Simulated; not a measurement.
## NaCl: response to strain

Start from NaCl in the rock salt structure (space group Fm-3m, No. 225; a = 5.601 Å). Axes: x, y, z lie along the cube axes.

Strains are applied to the cell and any free atomic positions relax; under biaxial strain the out-of-plane vector relaxes too.

Computed with DFT with PBEsol, PAW potentials and a 420 eV plane-wave cutoff, without spin-orbit coupling.

| biaxial strain, plane normal [111], relaxed out of plane (%) | out-of-plane strain (%) |
|---|---|
| -2.5 | 2.13 |
| -2.08 | 1.77 |
| -1.67 | 1.43 |
| -1.25 | ? |
| -0.83 | 0.72 |
| -0.42 | 0.38 |
| 0 | 0.00 |

### Question
Fit ε⊥ = −νε + γε² (strains in %) to the rows shown and predict the withheld row.

### Answer
Least squares on the printed values gives ν = 0.88 (the biaxial Poisson response) and γ = -0.011 (largest residual 0.01 %); this predicts 1.08 %, and the run gives 1.08 %, in agreement.

No phonon test of stability was made.
